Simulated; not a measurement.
```
CELL_PARAMETERS angstrom
      4.02460     0.00000     0.00000
      0.00000     4.02460     0.00000
      0.00000     0.00000    33.99632
ATOMIC_POSITIONS crystal
  Ba 0.00000 0.00000 0.06526
  O  0.50000 0.50000 0.06557
  Hf 0.50000 0.50000 0.12885
  O  0.50000 0.00000 0.12877
  O  0.00000 0.50000 0.12877
  Ba 0.00000 0.00000 0.19227
  O  0.50000 0.50000 0.19228
  Hf 0.50000 0.50000 0.25570
  O  0.50000 0.00000 0.25570
  O  0.00000 0.50000 0.25570
  Ba 0.00000 0.00000 0.31913
  O  0.50000 0.50000 0.31912
  Hf 0.50000 0.50000 0.38255
  O  0.50000 0.00000 0.38264
  O  0.00000 0.50000 0.38264
  Ba 0.00000 0.00000 0.44614
  O  0.50000 0.50000 0.44583
  Hf 0.50000 0.50000 0.50975
  O  0.50000 0.00000 0.51121
  O  0.00000 0.50000 0.51121
  La 0.00000 0.00000 0.57823
  O  0.50000 0.50000 0.57024
  Sc 0.50000 0.50000 0.63347
  O  0.50000 0.00000 0.62670
  O  0.00000 0.50000 0.62670
  La 0.00000 0.00000 0.69993
  O  0.50000 0.50000 0.69409
  Sc 0.50000 0.50000 0.75570
  O  0.50000 0.00000 0.75570
  O  0.00000 0.50000 0.75570
  La 0.00000 0.00000 0.81147
  O  0.50000 0.50000 0.81731
  Sc 0.50000 0.50000 0.87793
  O  0.50000 0.00000 0.88470
  O  0.00000 0.50000 0.88470
  La 0.00000 0.00000 0.93317
  O  0.50000 0.50000 0.94117
  Hf 0.50000 0.50000 0.00165
  O  0.50000 0.00000 0.00020
  O  0.00000 0.50000 0.00020
```

Level of theory: PBE (plane waves to 420 eV, PAW). Scalar-relativistic, without spin–orbit coupling. Its k-point mesh 9×9×1, Fermi–Dirac width 0.05 eV.

Question: This cell holds two materials in layers. Name them, and give its gap.

Answer: A (001) superlattice of 4 unit cells of BaHfO3 and 4 of LaScO3 (both in the cubic perovskite type), in-plane lattice that of KTaO3; the last plane of LaScO3 is replaced by that of BaHfO3, so both interfaces are alike; the cell holds Ba4O24Hf5La4Sc3 (LaScO3 held in this type, which need not be the stable form; untilted and non-polar, as the cell's symmetry holds it, where a distortion can lie lower).
| Property | Value |
|---|---|
| strain of bulk BaHfO3 held on this lattice, in plane and along the normal | -4.32 %, then +2.53 % |
| strain of bulk LaScO3 held on this lattice, in plane and along the normal | -1.13 %, then +0.55 % |
| PBE gap of the superlattice by band count | none: it is metallic, since with LaO next to HfO2 at both interfaces the cell has one electron more than its closed-shell ions take up (run without spin polarisation) |
| band offsets | not given, since the middle of a layer isn't like its bulk (the averaged potential bends, or planes rumple or pair) |
